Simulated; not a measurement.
Ru: response to strain

Take Ru in the hcp (Mg type) structure (space group P6_3/mmc, No. 194; relaxed with 0.1 eV smearing) as the base.

```
Ru
1.0
    2.70429     0.00000     0.00000
   -1.35214     2.34198     0.00000
    0.00000     0.00000     4.26291
Ru
2
Direct
  0.66667   0.33333   0.75000
  0.33333   0.66667   0.25000
```

Strains are applied to the cell and any free atomic positions relax.

Method: r2SCAN/PAW, scalar-relativistic without spin-orbit coupling.

Candidates:
(a) isotropic strain −1.50 %
(b) isotropic strain −2.50 %
(c) isotropic strain −0.50 %

Notes on the quantities. energy relative to the base: free energy F.

Question: Order them by energy relative to the base, highest first.

Answer: (b) isotropic strain −2.50 % (+88 meV/atom), (a) isotropic strain −1.50 % (+31 meV/atom), (c) isotropic strain −0.50 % (+3.3 meV/atom)

Whether these cells are dynamically stable was not tested. The final runs are not spin-polarised.
